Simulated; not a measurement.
Start of a relaxation of Pt-slab on hBN (a run towards one local minimum of the spacing) (the planes next to the gap being B/N below and Pt above; layers strained to one cell):

```
CELL_PARAMETERS angstrom
      5.01764     0.00000     0.00000
     -2.50882     4.34540     0.00000
      0.00000     0.00000    27.90700
ATOMIC_POSITIONS crystal
  B  0.16667 0.33333 0.32250
  B  0.16667 0.83333 0.32250
  B  0.66667 0.33333 0.32250
  B  0.66667 0.83333 0.32250
  N  0.33333 0.16667 0.32250
  N  0.33333 0.66667 0.32250
  N  0.83333 0.16667 0.32250
  N  0.83333 0.66667 0.32250
  Pt 0.33333 0.00000 0.43358
  Pt 0.66667 0.66667 0.43358
  Pt 0.00000 0.33333 0.43358
  Pt 0.66667 0.33333 0.51489
  Pt 0.00000 0.00000 0.51489
  Pt 0.33333 0.66667 0.51489
  Pt 0.66667 0.00000 0.59619
  Pt 0.00000 0.66667 0.59619
  Pt 0.33333 0.33333 0.59619
  Pt 0.33333 0.00000 0.67750
  Pt 0.66667 0.66667 0.67750
  Pt 0.00000 0.33333 0.67750
```

Computed with PBE+D3(BJ) (plane waves to 420 eV, PAW). No spin–orbit coupling. Its k-point mesh 9×9×1, Fermi–Dirac width 0.05 eV. A dipole correction is on.

Held fixed: the whole cell; x and y of atoms 15, 16, 17, 18, 19, 20 are held; free forces relaxed under 0.012 eV/Å.

Question: What does it relax into, and how much energy is released?

Answer: The energy falls by 0.392 eV, and the end has space group P3, which the start had and the run cannot lower; the largest move of an atom within the cell is 0.215 Å (Pt19).

```
CELL_PARAMETERS angstrom
      5.01764     0.00000     0.00000
     -2.50882     4.34540     0.00000
      0.00000     0.00000    27.90700
ATOMIC_POSITIONS crystal
  B  0.16684 0.33355 0.32511
  B  0.16672 0.83316 0.32511
  B  0.66667 0.33333 0.32515
  B  0.66645 0.83328 0.32511
  N  0.33339 0.16659 0.32475
  N  0.33333 0.66667 0.32416
  N  0.83341 0.16680 0.32475
  N  0.83320 0.66661 0.32475
  Pt 0.33246 0.99910 0.43812
  Pt 0.66664 0.66754 0.43812
  Pt 0.00090 0.33336 0.43812
  Pt 0.66667 0.33333 0.51619
  Pt 0.00000 0.00000 0.51627
  Pt 0.33333 0.66667 0.51614
  Pt 0.66667 0.00000 0.59176
  Pt 0.00000 0.66667 0.59176
  Pt 0.33333 0.33333 0.59176
  Pt 0.33333 0.00000 0.66979
  Pt 0.66667 0.66667 0.66979
  Pt 0.00000 0.33333 0.66979
```
